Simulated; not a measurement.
## ZnF2, response to strain

Take ZnF2 in the rutile structure (space group P4_2/mnm, No. 136; a = 4.8011 Å, c = 3.1749 Å) as the base. Axes: x, y, z lie along a, b, c of the conventional cell.

Strains are applied to the cell and any free atomic positions relax; under biaxial strain the out-of-plane vector relaxes too.

Method: DFT with PBE, PAW potentials and a 420 eV plane-wave cutoff, no spin-orbit coupling.

```tsv
biaxial strain, plane normal [001], relaxed out of plane (%)	out-of-plane strain (%)
0	0.00
0.6	?
1.2	-1.03
1.8	-1.51
2.4	-1.95
3	-2.37
```

Q: Fit ε⊥ = −νε + γε² (strains in %) to the rows shown and predict the withheld row.

A: Least squares on the printed values gives ν = 0.91 (the biaxial Poisson response) and γ = 0.039 (largest residual 0.00 %); this predicts -0.53 %, and the run gives -0.53 %, in agreement.

Whether these cells are dynamically stable was not tested.
